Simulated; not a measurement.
The parent structure is a 15-atom supercell of LaAlO₃ in the cubic perovskite structure (space group Pm-3m, No. 221) at its relaxed geometry.

```yaml
crystal:
  lattice:
    - [3.81241, -3.81241, -3.81241]
    - [0.00000, 3.81241, -3.81241]
    - [3.81241, 0.00000, 3.81241]
  atoms:
    - { symbol: La, position: [0.00000, 0.00000, 0.00000] }
    - { symbol: La, position: [0.66667, 0.66667, 0.33333] }
    - { symbol: La, position: [0.33333, 0.33333, 0.66667] }
    - { symbol: Al, position: [0.83333, 0.33333, 0.66667] }
    - { symbol: Al, position: [0.50000, 0.00000, 0.00000] }
    - { symbol: Al, position: [0.16667, 0.66667, 0.33333] }
    - { symbol: O, position: [0.66667, 0.16667, 0.33333] }
    - { symbol: O, position: [0.33333, 0.83333, 0.66667] }
    - { symbol: O, position: [0.00000, 0.50000, 0.00000] }
    - { symbol: O, position: [0.00000, 0.50000, 0.50000] }
    - { symbol: O, position: [0.66667, 0.16667, 0.83333] }
    - { symbol: O, position: [0.33333, 0.83333, 0.16667] }
    - { symbol: O, position: [0.00000, 0.00000, 0.50000] }
    - { symbol: O, position: [0.66667, 0.66667, 0.83333] }
    - { symbol: O, position: [0.33333, 0.33333, 0.16667] }
```

Computed with PBE/PAW, spin-orbit coupling left out.

Base values:

- Pressure: 0.0 GPa

The change: one Li atom is added in an open site, starting 1.65 Å from the nearest host atom, atoms relaxed at fixed cell, starting from a slightly rattled geometry.

Question: What happens to the largest displacement of a host atom from its site in the perfect cell?

Answer: The largest displacement of a host atom from its site in the perfect cell comes out as 0.41 Å.

Question: What happens to the pressure?

Answer: The pressure goes from zero to 11.2 GPa.

Question: How does this affect the final site of the added atom?

Answer: The final site of the added atom amounts to 4 O at 1.88 Å (square planar).

Other magnetic orders, which the real material may have, were not ruled out. In so small a cell the defect repeats every few ångströms: this is an ordered compound, not a dilute defect. A case with no gap was solved on a k-mesh chosen for an insulator, which is coarse for it. Starting moments died away, wholly or in part, for Li interstitial (started 1.65 Å from the nearest host atom); another magnetic solution may exist. Many cubic perovskites are stable only at high temperature; tilts and polar distortions were not tested. The defect cell is spin-polarised and ends with 0.2 μB, a fractional moment that hangs on the mesh and smearing.
